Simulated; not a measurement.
# (Al,Ga)As: Al3GaAs4

A 16-atom cell of (Al,Ga)As started in the zinc blende structure, site fractions Al 0.750, Ga 0.250, short-range order -0.11 in the first shell of the mixed sites (0 is random, a negative value favours unlike neighbours), space group Amm2 at the end, an ordered arrangement that its symmetry holds.

The mixing enthalpy is taken against the end members in the zinc blende type, relaxed in the same cell and mesh.

Level of theory: PBE (plane waves to 420 eV, PAW). Spin–orbit coupling is left out; PBE gaps are too small against experiment. Its k-point mesh 4×4×4, Fermi–Dirac width 0.01 eV.

- volume per atom = 23.55 Å³
- Al–As bonds = 2.480 Å on average, from 2.479 to 2.481 (24)
- As–Ga bonds = 2.490 Å on average, from 2.489 to 2.490 (8)
- mixing enthalpy per site of the mixed sublattice = 4 meV
- departure of the mean lattice parameter from Vegard's line = under 0.15 %, inside the noise of the relaxations
- PBE gap over the mesh and listed points off it = 1.00 eV

```
Al3GaAs4
1.0
    0.00153     5.73381     5.73101
    5.73381     0.00153     5.73101
    5.73534     5.73534     0.00000
Ga Al As
2 6 8
Cartesian
  0.00000   0.00000  -0.00074
  2.86767   2.86767  -0.00074
  2.87016  -0.00249   2.86550
  5.73783   2.86519   2.86550
 -0.00249   2.87016   2.86550
  2.86519   5.73783   2.86550
  2.86767   2.86767   5.73369
  5.73534   5.73534   5.73369
  1.43384   1.43384   1.44244
  4.30151   4.30151   1.44244
  4.29589   1.43945   4.29305
  7.16356   4.30712   4.29305
  1.43945   4.29589   4.29305
  4.30712   7.16356   4.29305
  4.30151   4.30151   7.16255
  7.16918   7.16918   7.16255
```
